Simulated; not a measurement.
Response to strain in Mg2Ge

The parent structure is Mg2Ge in the anti-fluorite structure (space group Fm-3m, No. 225; a = 6.364 Å). Axes: x, y, z lie along the cube axes.

Strains are applied to the cell and any free atomic positions relax; under biaxial strain the out-of-plane vector relaxes too.

All numbers come from an electronic-structure code, PBEsol, PAW, cutoff 420 eV, scalar-relativistic without spin-orbit coupling.

Notes on the quantities. energy relative to the base: free energy F; pressure: mean of the normal stresses, compression positive.

| change | band gap | energy relative to the base | pressure | volume per atom |
|---|---|---|---|---|
| base | 0.08 eV | 0 meV/atom | 0.0 GPa | 21.48 Å³ |
| biaxial strain −3.00 %, plane normal [001], relaxed out of plane | zero | +16 meV/atom | 2.8 GPa | ___ |
| biaxial strain −2.00 %, plane normal [001], relaxed out of plane | zero | +7.0 meV/atom | 1.8 GPa | ___ |
| biaxial strain −1.00 %, plane normal [001], relaxed out of plane | zero | +1.7 meV/atom | 0.9 GPa | 21.14 Å³ |
| biaxial strain −0.50 %, plane normal [001], relaxed out of plane | 0.06 eV | +0.4 meV/atom | 0.43 GPa | 21.31 Å³ |
| biaxial strain +0.50 %, plane normal [001], relaxed out of plane | 0.05 eV | +0.4 meV/atom | -0.41 GPa | 21.66 Å³ |
| biaxial strain +1.00 %, plane normal [001], relaxed out of plane | zero | +1.7 meV/atom | -0.8 GPa | ___ |
| biaxial strain +1.50 %, plane normal [001], relaxed out of plane | zero | +3.7 meV/atom | -1.2 GPa | 22.00 Å³ |
| biaxial strain +2.00 %, plane normal [001], relaxed out of plane | zero | +6.5 meV/atom | -1.6 GPa | 22.18 Å³ |
| biaxial strain +2.50 %, plane normal [001], relaxed out of plane | zero | +10 meV/atom | -1.9 GPa | ___ |

Question: Fill in the withheld entries from the trend.

Answer: 
- biaxial strain −3.00 %, plane normal [001], relaxed out of plane, volume per atom: 20.47 Å³
- biaxial strain −2.00 %, plane normal [001], relaxed out of plane, volume per atom: 20.81 Å³
- biaxial strain +1.00 %, plane normal [001], relaxed out of plane, volume per atom: 21.83 Å³
- biaxial strain +2.50 %, plane normal [001], relaxed out of plane, volume per atom: 22.35 Å³

Stability against distortions was not tested. All final runs are without spin polarisation. Gaps under 0.05 eV, about the width of the smearing, are given as zero. A zero or small gap of Mg2Ge can be the functional's error rather than a property of the material.
